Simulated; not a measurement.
Consider Sr in the fcc (Cu type) structure (space group Fm-3m, No. 225).

```
Sr
1.0
    0.00000     2.96127     2.96127
    2.96127     0.00000     2.96127
    2.96127     2.96127     0.00000
Sr
1
Cartesian
  0.00000   0.00000   0.00000
```

The other end (x = 1) is Ca in the fcc (Cu type) structure (space group Fm-3m, No. 225): 40.58 Å³/atom, gap zero.

All numbers come from an electronic-structure code, PBEsol, PAW, cutoff 420 eV, spin-orbit coupling left out, earlier PAW set.

Base values:

The volume per atom is 51.94 Å³.

Now apply this change: Ca replaces 50.0 % of the Sr, ordered in a cell of 4 atoms (starting symmetry P4/nmm) and fully relaxed.

Tabulated Pauling electronegativity and covalent radius: Sr 0.95, 1.95 Å; Ca 1.00, 1.76 Å.

Starting cell:

```
SrCa
1.0
    0.00000    -2.84914    -2.84914
    0.00000    -2.84914     2.84914
  -11.39656     0.00000     0.00000
Ca Sr
2 2
Direct
  0.00000   0.00000   0.00000
  0.50000   0.50000   0.75000
  0.00000   0.00000   0.50000
  0.50000   0.50000   0.25000
```

### Question
Estimate the effect on the volume per atom.

### Answer
The volume per atom falls by 5.88 Å³ to 46.06 Å³.

### Question
Estimate the effect on the mixing energy.

### Answer
The mixing energy is +0.01 eV/atom (to 0.01 eV only: unlike meshes or grids).

These are small ordered cells, not random alloys; other orderings at the same x differ. Whether these cells are dynamically stable was not tested.
